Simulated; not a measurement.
A geometry from early in the relaxation of the (111)A surface of zinc-blende InSb, In-terminated, CH3 on every top atom (bottom of the slab: 3 H on 4 bottom sites).

Host crystal: zinc-blende InSb, a metal or without a clear band gap (PBE, scalar-relativistic without spin-orbit coupling).

```yaml
crystal:
  lattice:
    - [9.38685, 0.00000, 0.00000]
    - [-4.69342, 8.12925, 0.00000]
    - [0.00000, 0.00000, 33.00000]
  atoms:
    - { symbol: Sb, position: [0.00170, 0.99830, 0.30105] }
    - { symbol: Sb, position: [0.49661, 0.99830, 0.30105] }
    - { symbol: Sb, position: [0.00170, 0.50339, 0.30105] }
    - { symbol: Sb, position: [0.50000, 0.50000, 0.29340] }
    - { symbol: In, position: [0.34187, 0.18375, 0.32801] }
    - { symbol: In, position: [0.83333, 0.16667, 0.32799] }
    - { symbol: In, position: [0.34187, 0.65813, 0.32801] }
    - { symbol: In, position: [0.81625, 0.65813, 0.32801] }
    - { symbol: Sb, position: [0.33333, 0.16667, 0.41545] }
    - { symbol: Sb, position: [0.83333, 0.16667, 0.41545] }
    - { symbol: Sb, position: [0.33333, 0.66667, 0.41545] }
    - { symbol: Sb, position: [0.83333, 0.66667, 0.41545] }
    - { symbol: In, position: [0.16667, 0.33333, 0.44448] }
    - { symbol: In, position: [0.66667, 0.33333, 0.44448] }
    - { symbol: In, position: [0.16667, 0.83333, 0.44448] }
    - { symbol: In, position: [0.66667, 0.83333, 0.44448] }
    - { symbol: Sb, position: [0.16600, 0.33300, 0.53061] }
    - { symbol: Sb, position: [0.66700, 0.33300, 0.53061] }
    - { symbol: Sb, position: [0.16667, 0.83333, 0.53067] }
    - { symbol: Sb, position: [0.66700, 0.83400, 0.53061] }
    - { symbol: In, position: [0.00056, 0.99944, 0.56118] }
    - { symbol: In, position: [0.49889, 0.99944, 0.56118] }
    - { symbol: In, position: [0.00056, 0.50112, 0.56118] }
    - { symbol: In, position: [0.50000, 0.50000, 0.56093] }
    - { symbol: Sb, position: [0.99980, 0.00021, 0.64503] }
    - { symbol: Sb, position: [0.50041, 0.00020, 0.64503] }
    - { symbol: Sb, position: [0.99979, 0.49959, 0.64503] }
    - { symbol: Sb, position: [0.50000, 0.50000, 0.64498] }
    - { symbol: In, position: [0.33323, 0.16647, 0.67701] }
    - { symbol: In, position: [0.83333, 0.16667, 0.67717] }
    - { symbol: In, position: [0.33323, 0.66677, 0.67701] }
    - { symbol: In, position: [0.83353, 0.66677, 0.67701] }
    - { symbol: H, position: [0.00026, 0.99974, 0.24928] }
    - { symbol: H, position: [0.49948, 0.99974, 0.24928] }
    - { symbol: H, position: [0.00026, 0.50052, 0.24928] }
    - { symbol: C, position: [0.33337, 0.16673, 0.74350] }
    - { symbol: H, position: [0.44376, 0.16734, 0.75454] }
    - { symbol: H, position: [0.33270, 0.27645, 0.75455] }
    - { symbol: H, position: [0.22359, 0.05630, 0.75452] }
    - { symbol: C, position: [0.83333, 0.16667, 0.74360] }
    - { symbol: H, position: [0.94375, 0.16732, 0.75463] }
    - { symbol: H, position: [0.83268, 0.27644, 0.75463] }
    - { symbol: H, position: [0.72357, 0.05625, 0.75463] }
    - { symbol: C, position: [0.33336, 0.66663, 0.74350] }
    - { symbol: H, position: [0.44376, 0.66730, 0.75455] }
    - { symbol: H, position: [0.33271, 0.77641, 0.75452] }
    - { symbol: H, position: [0.22359, 0.55624, 0.75454] }
    - { symbol: C, position: [0.83327, 0.66664, 0.74350] }
    - { symbol: H, position: [0.94370, 0.66729, 0.75452] }
    - { symbol: H, position: [0.83266, 0.77641, 0.75454] }
    - { symbol: H, position: [0.72355, 0.55624, 0.75455] }
```

Model: 51-atom slab, 16.8 Å thick at the start with caps and adatoms, 3x3x1 mesh, Fermi-Dirac 0.025 eV, dipole correction, one frame; symmetry of the start imposed; spin-polarised, no spin-orbit, no U.

### Question
Which of the free atoms feel forces over three tenths of the largest in PBE run with an electronic-structure code, and what are they? Held atoms (counted from 1): 9, 10, 11, 12, 13, 14, 15, 16.

### Answer


```json
[
 {"atom": "Sb4", "Fx (eV/Å)": "0.00", "Fy": "0.00", "Fz": "-0.63"},
 {"atom": "Sb1", "Fx (eV/Å)": "0.05", "Fy": "-0.03", "Fz": "0.39"},
 {"atom": "Sb2", "Fx (eV/Å)": "-0.05", "Fy": "-0.03", "Fz": "0.39"},
 {"atom": "Sb3", "Fx (eV/Å)": "0.00", "Fy": "0.06", "Fz": "0.39"},
 {"atom": "Sb25", "Fx (eV/Å)": "0.00", "Fy": "0.00", "Fz": "0.36"},
 {"atom": "Sb26", "Fx (eV/Å)": "0.00", "Fy": "0.00", "Fz": "0.36"},
 {"atom": "Sb27", "Fx (eV/Å)": "0.00", "Fy": "0.01", "Fz": "0.36"},
 {"atom": "Sb28", "Fx (eV/Å)": "0.00", "Fy": "0.00", "Fz": "0.33"},
 {"atom": "In21", "Fx (eV/Å)": "-0.03", "Fy": "0.02", "Fz": "-0.32"},
 {"atom": "In22", "Fx (eV/Å)": "0.03", "Fy": "0.02", "Fz": "-0.32"},
 {"atom": "In23", "Fx (eV/Å)": "0.00", "Fy": "-0.03", "Fz": "-0.32"},
 {"atom": "In24", "Fx (eV/Å)": "0.00", "Fy": "0.00", "Fz": "-0.32"}
]
```
